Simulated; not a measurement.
Response to strain in ZnS

Consider ZnS in the wurtzite structure (space group P6_3mc, No. 186; a = 3.7383 Å, c = 6.1429 Å). Axes: x lies along a and z along c of the hexagonal cell.

Strains are applied to the cell and any free atomic positions relax.

Method: DFT with LDA, PAW potentials and a 420 eV plane-wave cutoff, no spin-orbit coupling.

Candidates:
(a) uniaxial strain ε_xx = −3.00 %
(b) uniaxial strain ε_xx = −0.60 %
(c) uniaxial strain ε_xx = −1.80 %
(d) uniaxial strain ε_xx = −1.20 %

Notes on the quantities. energy relative to the base: free energy F.

**Question.** Order them by energy relative to the base, lowest first.

**Answer.** (b) uniaxial strain ε_xx = −0.60 % (+0.3 meV/atom), (d) uniaxial strain ε_xx = −1.20 % (+1.2 meV/atom), (c) uniaxial strain ε_xx = −1.80 % (+2.6 meV/atom), (a) uniaxial strain ε_xx = −3.00 % (+7.4 meV/atom)

Whether these cells are dynamically stable was not tested.
